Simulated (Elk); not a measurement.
## Short convergence ladders for Nb (Im-3m, 1 atom in the cell)

```xyz
1
Lattice="-1.6583 1.6583 1.6583 1.6583 -1.6583 1.6583 1.6583 1.6583 -1.6583" Properties=species:S:1:pos:R:3 pbc="T T T"
Nb     0.0000     0.0000     0.0000
```

Base method: PBE, all-electron FP-LAPW, Elk's shipped species files, APW+lo basis with extra local orbitals (Elk).

Base settings: xctype = 20; rgkmax = 7.5; swidth = 0.00367493 Ha; ngridk = 5 5 5; gmaxvr = 14 1/bohr; nxlo = 2; lorbcnd = true; lmaxi = 3; maxscl = 100.

**The density cutoff**

The mesh stays at the base's, so the ladder's end is converged at best in this setting alone.

Only quantities that move along the ladder and can be compared are tabulated.

| gmaxvr | free energy less the last step's (meV/atom) |
|---|---|
| 5.8 1/bohr | -3.17 |
| 6.5 1/bohr | -1.60 |
| 7.1 1/bohr | -0.85 |
| 8.2 1/bohr | -0.89 |
| 9.1 1/bohr | -0.65 |
| 11.5 1/bohr | -0.42 |
| 14 1/bohr | 0.00 |

Coarsest gmaxvr that holds the free energy within 2 meV/atom of the last step, with all finer ones: 6.5 1/bohr; the step before is off by 3.2 meV/atom.

**The setting lmaxapw**

The mesh stays at the base's, so the ladder's end is converged at best in this setting alone.

Only quantities that move along the ladder and can be compared are tabulated.

| lmaxapw | free energy less the last step's (meV/atom) |
|---|---|
| 6 | -50.59 |
| 7 | -18.88 |
| 9 | -1.04 |
| 10 | -0.17 |
| 12 | -0.01 |
| 14 | 0.00 |

Coarsest lmaxapw that holds the free energy within 0.5 meV/atom of the last step, with all finer ones: 10; the step before is off by 1.0 meV/atom.

On the base run: the starting cell has typed, rounded lattice constants, without a prior relaxation at this level. Its lattice was rescaled by up to half a per cent. Spin polarisation is off. Values depend on the basis (sphere radii, cutoffs, local orbitals), which need not be converged. Without a gap this mesh is coarse (it stands for a supercell whose shortest vector is 14 Å).

Left out of this page: 2 runs of the series failed or unconverged.
